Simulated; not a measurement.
A 63-atom cell of C vacancy in rock-salt TiC, charge 0, off equilibrium (a step of a relaxation). Computed with PBE, PAW (plane waves to 420 eV). 4×4×4 shifted k-points, no spin polarisation. The relaxation began from host sites. No random moves were made, so the site's symmetry is held.

```
63
Lattice="8.666 0.000 0.000 0.000 8.666 0.000 0.000 0.000 8.666" Properties=species:S:1:pos:R:3 pbc="T T T"
Ti     0.000     0.000     0.000
Ti     0.000     2.167     2.167
Ti     2.167     0.000     2.167
Ti     2.167     2.167     0.000
C      0.000     2.167     0.000
C      2.167     0.000     0.000
C      2.167     2.167     2.167
Ti     0.000     0.000     4.333
Ti     0.000     2.167     6.500
Ti     2.167     0.000     6.500
Ti     2.167     2.167     4.333
C      0.000     0.000     6.500
C      0.000     2.167     4.333
C      2.167     0.000     4.333
C      2.167     2.167     6.500
Ti     0.000     4.333     0.000
Ti     0.000     6.500     2.167
Ti     2.167     4.333     2.167
Ti     2.167     6.500     0.000
C      0.000     4.333     2.167
C      0.000     6.500     0.000
C      2.167     4.333     0.000
C      2.167     6.500     2.167
Ti     0.000     4.333     4.333
Ti     0.000     6.500     6.500
Ti     2.167     4.333     6.500
Ti     2.167     6.500     4.333
C      0.000     4.333     6.500
C      0.000     6.500     4.333
C      2.167     4.333     4.333
C      2.167     6.500     6.500
Ti     4.333     0.000     0.000
Ti     4.333     2.167     2.167
Ti     6.500     0.000     2.167
Ti     6.500     2.167     0.000
C      4.333     0.000     2.167
C      4.333     2.167     0.000
C      6.500     0.000     0.000
C      6.500     2.167     2.167
Ti     4.333     0.000     4.333
Ti     4.333     2.167     6.500
Ti     6.500     0.000     6.500
Ti     6.500     2.167     4.333
C      4.333     0.000     6.500
C      4.333     2.167     4.333
C      6.500     0.000     4.333
C      6.500     2.167     6.500
Ti     4.333     4.333     0.000
Ti     4.333     6.500     2.167
Ti     6.500     4.333     2.167
Ti     6.500     6.500     0.000
C      4.333     4.333     2.167
C      4.333     6.500     0.000
C      6.500     4.333     0.000
C      6.500     6.500     2.167
Ti     4.333     4.333     4.333
Ti     4.333     6.500     6.500
Ti     6.500     4.333     6.500
Ti     6.500     6.500     4.333
C      4.333     4.333     6.500
C      4.333     6.500     4.333
C      6.500     4.333     4.333
C      6.500     6.500     6.500
```

### Question
Which atoms (counted from 1) feel the largest forces, and how much energy is released by the end of this relaxation?

### Answer

| atom | Fx | Fy | Fz | size (eV/Å) |
|---|---|---|---|---|
| Ti1 | 0.00 | 0.00 | -1.82 | 1.82 |
| Ti2 | 0.00 | 1.82 | 0.00 | 1.82 |
| Ti3 | 1.82 | 0.00 | 0.00 | 1.82 |
| Ti8 | 0.00 | 0.00 | 1.82 | 1.82 |
| Ti17 | 0.00 | -1.82 | 0.00 | 1.82 |
| Ti34 | -1.82 | 0.00 | 0.00 | 1.82 |
Relaxation lowers the energy by 0.54 eV.
